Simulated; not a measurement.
We look at the formation energy of AlNi3 (Cu3Au type, Pm-3m) from the elements. Reaction: Al (fcc) + 3 Ni (fcc) → AlNi3 (Cu3Au type). Negative: the products are lower in energy. The value is per atom of the solid.

AlNi3 (Cu3Au type, Pm-3m), 4 atoms in the cell; spin state with PBE: parallel moments, net moment 0.4 μB a cell, k-point mesh 14×14×14 on the run's own vectors.
```xyz
4
Lattice="3.5671 0.0000 0.0000 0.0000 3.5671 0.0000 0.0000 0.0000 3.5671" Properties=species:S:1:pos:R:3 pbc="T T T"
Al     0.0000     0.0000     0.0000
Ni     0.0000     1.7835     1.7835
Ni     1.7835     0.0000     1.7835
Ni     1.7835     1.7835     0.0000
```

Al (fcc, Fm-3m), 1 atom in the cell, k-point mesh 26×26×26 on the run's own vectors. Conventional cell: a = 4.041 Å, b = 4.041 Å, c = 4.041 Å, α = 90.00°, β = 90.00°, γ = 90.00°.

Ni (fcc, Fm-3m), 1 atom in the cell; spin state with PBE: net moment 0.6 μB a cell, k-point mesh 30×30×30 on the run's own vectors. Conventional cell: a = 3.521 Å, b = 3.521 Å, c = 3.521 Å, α = 90.00°, β = 90.00°, γ = 90.00°.

Plane-wave PAW calculations with the program, its PAW set soft_1, cutoff 420 eV, 500 eV for r2SCAN. The structures are at rest with PBE; other levels are single points on them. Neutral cells; Fermi-Dirac smearing of at most 0.10 eV in the solids, energies taken to zero width. The lattices are those relaxed with PBE, so at other levels the solids can be strained, which adds to the spread. A dispersion term (D3(BJ), or D4 for r2SCAN) was computed beside these levels and is taken off wherever the name lacks it. Nuclei at rest; no vibrational terms. Spin states are those reached from the starting moments, not proven ground states. The state moves with the level: AlNi3 (Cu3Au type) has a net moment of 0.9 μB with r2SCAN and 0.4 μB with PBE. Small moments in a metal shrink under a smearing of 0.1 eV, so the spin state is less sure. Where moments are parallel, another order may lie lower.

Estimate the value that r2SCAN returns for this input.

-0.42 eV/atom, for Al (fcc) + 3 Ni (fcc) → AlNi3 (Cu3Au type).

How does the value move with the functional?


```csv
Level,value (eV/atom),less r2SCAN
PBE,-0.43,-0.01
```

The levels span only 0.01 eV/atom, too little to tell them apart.
